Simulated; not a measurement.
Starting geometry of a relaxation of a model of amorphous Si$_{24}$O$_{51}$Sb$_{2}$, as a machine-learned potential (CHGNet) left it. It is a model cell: composition and starting density were chosen by hand, and all elements were melted together.

```xyz
77
Lattice="10.5492 0.0000 0.0000 0.0000 10.5492 0.0000 0.0000 0.0000 10.5492" Properties=species:S:1:pos:R:3 pbc="T T T"
Si     5.6840     4.0999     2.9962
Si     9.0565     6.0261     0.9034
Si    10.0747     4.0711     5.5446
Si     6.0636     2.8545     8.2011
Si     7.5398     3.2780     0.4760
Si     4.4737     7.1326     0.1483
Si     4.2079     9.7875     9.2948
Si    10.0321     1.7526     1.1855
Si     7.2538     8.3217     1.3301
Si     1.3027     0.4236     2.8085
Si     1.3637    10.2196     0.0338
Si     4.1331     6.9203     3.0183
Si     0.7950     9.4696     5.6427
Si     5.8634     0.0130     6.7079
Si     8.4924     8.8794     6.9882
Si     6.2345     7.2805     6.0068
Si     3.1215     7.2224     5.7825
Si     3.6385     4.2261     9.7213
Si     0.5028     4.4214     2.4780
Si     9.4757     8.4691     9.9355
Si     3.0044     3.1171     2.1027
Si     7.0858     4.4271     5.6871
Si     2.0283     4.6490     7.2024
Si     6.0226     9.1595     3.8994
O      2.8065     6.0087     6.7879
O      4.6559     7.7421     6.1613
O     10.2851     0.8549     2.5308
O      0.3298     0.9828    10.5410
O      3.0662     6.6683     4.2341
O      9.4541     6.8482    10.0910
O      9.2650     8.9652     8.4043
O      9.8550     2.4791     5.8886
O      6.9109     2.8163     9.5874
O      5.9593     7.6680     0.5794
O      0.9856     2.2539     8.2359
O      7.4741    10.1807     6.9205
O      4.3468     3.1825     3.0027
O      4.5772     3.3915     8.6386
O      8.0773     6.9732     1.8269
O      6.8824     8.0314     4.7082
O      0.9448     0.1904     6.7166
O      6.1058     5.7013     5.8317
O      2.1269     4.4612     2.4363
O      4.6794     9.8596     7.6287
O      0.4716     4.7725     6.6875
O      0.0801     4.1833     4.0223
O      6.9355     3.7227     7.1427
O      8.6416     4.8548     5.5414
O      7.4462     7.6056     7.0835
O      2.5617    10.3573     9.4614
O      5.1868     0.0833    10.1697
O      2.6688     3.3451     6.4073
O      6.5569     3.6799     4.3264
O      3.3295     3.2485     0.4738
O      0.4394     8.9196    10.2949
O      3.5357     7.0544     1.5045
O      1.9353     8.3542     5.9832
O      9.7464     8.9672     5.8680
O      8.4575     1.9820     0.8876
O      5.7668     1.5459     7.2621
O      8.4052     4.6507     0.3199
O      5.2624     5.7017     2.9973
O      2.2860     4.5495     8.8422
O      5.6703    10.3355     5.0455
O      8.2762     9.1048     0.3072
O      4.6682     8.4373     3.3704
O      0.1093     3.2186     1.4514
O      1.8737    10.0384     1.5868
O      6.4697     3.6379     1.6440
O      6.9111     9.4057     2.5337
O      4.4542     5.5934    10.1077
O      3.9383     8.1613     9.5605
O      1.2067    10.1195     4.1931
O      2.2488     1.7718     2.6952
O     10.3634     5.7487     1.8450
Sb     9.9308     1.3912     7.5365
Sb     2.6500     1.6090     7.3933
```

Computed with PBE, scalar-relativistic without spin-orbit coupling (plane waves to 420 eV, PAW). Sampling: the zone centre alone; Fermi-Dirac width 0.02 eV; no spin polarisation. The cell may change its shape at fixed volume.

Bonds are counted up to Si-Si 2.60 Å, Si-O 1.92 Å, Si-Sb 2.92 Å, O-O 1.58 Å, O-Sb 2.46 Å, Sb-Sb 3.25 Å. Two cations that share two anions don't count as bonded, nor two that share one unless they lie closer than Si-Si 2.38 Å, Si-Sb 2.68 Å, Sb-Sb 2.97 Å.

Problem. What does the relaxation do?

Solution. The energy falls by 15 meV/atom in 24 steps, and the largest force component goes from 0.71 to 0.026 eV/Å. The calculation finished and met its thresholds. Stress components of up to 0.7 GPa stay. Mean coordination at one set of cut-offs (metal atoms count anions alone where O, N, F or Cl are present): Si 4.00 to 4.00, O 2.00 to 2.00, Sb 3.00 to 3.00. A later run seeded with moments lost them.

Problem. Which 12 atoms move most, and how (Å, apart from the cell's own change and a common shift)?

Solution. 
```csv
atom,dx,dy,dz
Sb77,0.32,0.57,-0.48
O51,0.02,-0.48,0.41
O52,0.22,0.58,-0.12
O25,-0.40,0.41,0.16
O31,0.23,-0.47,-0.23
O42,-0.12,0.06,0.47
O40,-0.17,-0.41,-0.14
O35,0.36,0.18,-0.14
O64,0.25,-0.30,0.13
O30,0.37,-0.14,-0.08
Sb76,0.17,0.29,0.21
O65,0.01,-0.32,-0.21
```
